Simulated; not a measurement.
Substrate model: C(100) 2x1 dimer surface, 2 rows of 3 dimers, 6 layers, bottom layer H-capped and fixed, every top atom capped by H; cell 10.1 x 7.5 Å; about 4 Å thick over the host's atoms, 24 atoms held. Calculation: PBE-D3(BJ) (plane waves to 420 eV, PAW). k mesh 1 x 2 x 1. The slab states were run without spin polarisation. No Hubbard U. Slab thickness, cell and mesh are as stated and are not converged limits. No zero-point or entropy terms are included. Each state was relaxed from one prepared geometry.

End state of this step: TiF4 exchanges a ligand with a surface C-H group and HF forms. Atoms near the product:

```
atom    x (Å)  y (Å)  z (Å)
------  -----  -----  -----
H(14)   3.127  8.171  7.376
H(46)   3.128  5.665  7.374
C(48)   6.100  8.163  6.355
H(63)   5.665  8.109  7.364
H(79)   5.360  6.031  9.529
C(80)   6.093  5.671  6.349
H(94)   8.164  5.669  7.367
H(95)   5.659  5.712  7.350
Ti(a0)  5.976  2.964  8.456
F(a1)   4.807  6.795  9.462
F(a2)   4.376  2.407  8.952
F(a3)   6.241  4.574  9.236
F(a4)   7.195  1.842  9.102
```

What energy does it take to move HF into the gas, one a cell, with the surface relaxed behind it, and what are its closest contacts before it leaves?

0.32 eV. Its closest contacts to the rest of the cell: H(79)...F(a3) 1.73 Å, H(79)...H(95) 2.22 Å, F(a1)...H(95) 2.52 Å.

Here TiF4 is the monomer.
